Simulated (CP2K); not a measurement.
# Several settings converged on a (111) slab of Li2O (cut from a parent of space group no. 225; 6 atoms in the cell)

```
Li2O
1.0
    3.25050     0.00000     0.00000
    1.62525     2.81501     0.00000
    0.00000     0.00000    17.98101
Li O
4 2
Cartesian
  1.62525   0.93834   7.00001
  0.00000   0.00000   8.32699
  3.25050   1.87668   9.65402
  1.62525   0.93834  10.98101
  3.25050   1.87668   7.66351
  3.25050   0.00000  10.31751
```

Base method: LDA (Pade form), GPW, DZVP-MOLOPT-SR-GTH basis, GTH-PADE potentials (GTH_POTENTIALS) run with CP2K.

Base settings: CUTOFF = 450 Ry; REL_CUTOFF = 50 Ry; SMEAR/METHOD = FERMI_DIRAC; ELECTRONIC_TEMPERATURE = 232.09 K; KPOINTS/SCHEME = MONKHORST-PACK 4 4 1; GAMMA_CENTERED = T; XC_FUNCTIONAL = PADE; Li/BASIS_SET = DZVP-MOLOPT-SR-GTH-q3; Li/POTENTIAL = GTH-PADE-q3; O/BASIS_SET = DZVP-MOLOPT-SR-GTH-q6.

Core times come from one kind of shared machine, to one figure; runs under 30 s give none.

**The vacuum**

The mesh stays at the base's, so the ladder's end is converged at best in this setting alone.

Only quantities that move along the ladder and can be compared are tabulated; forces are left out, as grid noise moves with the cell.

```csv
vacuum between outermost atoms (Å),free energy less the last step's (meV/atom),gap on the mesh (eV),core time / last (rough)
3.0,-1.27,2.509,0.9
4.0,-2.19,2.176,0.9
5.0,-1.27,2.209,1.0
6.0,-1.04,2.341,0.5
7.0,-0.27,2.478,0.6
8.0,-0.11,2.601,0.5
10.0,-0.21,2.778,0.6
12.0,-0.21,2.830,0.6
14.0,-0.07,2.837,0.6
17.0,-0.23,2.837,0.7
20.0,-0.07,2.837,0.6
30.0,0.00,2.837,1
```

Smallest vacuum between outermost atoms (Å) that holds the gap on the mesh within 0.02 eV of the last step, with all finer ones: 12.0; the step before is off by 0.059 eV.

Smallest vacuum between outermost atoms (Å) that holds the free energy within 0.5 meV/atom of the last step, with all finer ones: 7.0; the step before is off by 1.0 meV/atom.

**The k-point mesh**

Moved along: GAMMA_CENTERED.

Only quantities that move along the ladder and can be compared are tabulated.

| KPOINTS/SCHEME | free energy less the last step's (meV/atom) | largest difference of a force vector from the last step's (eV/Å) | gap on the mesh (eV) |
|---|---|---|---|
| MONKHORST-PACK 2 2 1 | 81.42 | 0.142 | 2.668 |
| MONKHORST-PACK 3 3 1 | 4.73 | 0.019 | 2.828 |
| MONKHORST-PACK 4 4 1 | 0.27 | 0.006 | 2.837 |
| MONKHORST-PACK 5 5 1 | 0.30 | 0.000 | 2.839 |
| MONKHORST-PACK 6 6 1 | -0.01 | 0.000 | 2.840 |
| MONKHORST-PACK 7 7 1 | -0.03 | 0.000 | 2.840 |
| MONKHORST-PACK 9 9 1 | 0.00 | 0.000 | 2.840 |
| MONKHORST-PACK 10 10 1 | 0.00 | 0.000 | 2.840 |
| MONKHORST-PACK 12 12 1 | 0.00 | 0.000 | 2.840 |
| MONKHORST-PACK 14 14 1 | 0.00 | 0.000 | 2.840 |
| MONKHORST-PACK 16 16 1 | 0.00 | 0.000 | 2.840 |
| MONKHORST-PACK 19 19 1 | 0.00 | 0.000 | 2.840 |
| MONKHORST-PACK 22 22 1 | 0.00 | 0.000 | 2.840 |

Coarsest KPOINTS/SCHEME that holds the forces within 0.005 eV/Å of the last step, with all finer ones: MONKHORST-PACK 5 5 1; the step before is off by 0.006 eV/Å.

Coarsest KPOINTS/SCHEME that holds the free energy within 2 meV/atom of the last step, with all finer ones: MONKHORST-PACK 4 4 1; the step before is off by 4.7 meV/atom.

**The cutoff of the density grid**

The mesh stays at the base's, so the ladder's end is converged at best in this setting alone.

Only quantities that move along the ladder and can be compared are tabulated.

| CUTOFF | free energy less the last step's (meV/atom) | largest difference of a force vector from the last step's (eV/Å) | core time / last (rough) |
|---|---|---|---|
| 220 Ry | -0.89 | 0.021 | 0.5 |
| 270 Ry | -0.20 | 0.075 | 0.4 |
| 320 Ry | -0.32 | 0.070 | 0.6 |
| 380 Ry | -0.20 | 0.023 | 0.5 |
| 450 Ry | -0.05 | 0.024 | 0.6 |
| 540 Ry | -0.14 | 0.016 | 0.6 |
| 680 Ry | -0.02 | 0.013 | 0.8 |
| 900 Ry | 0.00 | 0.000 | 1 |

Coarsest CUTOFF that holds the free energy within 0.5 meV/atom of the last step, with all finer ones: 270 Ry, at about 0.4 of the last step's time; the step before is off by 0.89 meV/atom.

Coarsest CUTOFF that holds the forces within 0.01 eV/Å: not settled: the last two steps still differ by 0.013 eV/Å, over half the tolerance, so the ladder does not show it.

On the base run: the starting cell has typed, rounded lattice constants, without a prior relaxation at this level. The slab is cut from that crystal, and its faces are unrelaxed. Its lattice was rescaled by up to half a per cent. Spin polarisation is off, though cut faces can carry moments; a gap of a slab can lie between surface states. Values carry the incompleteness of an atom-centred basis.

Left out of this page: 1 run of the series outside the window shown, repeating another row's setting, or not comparable.
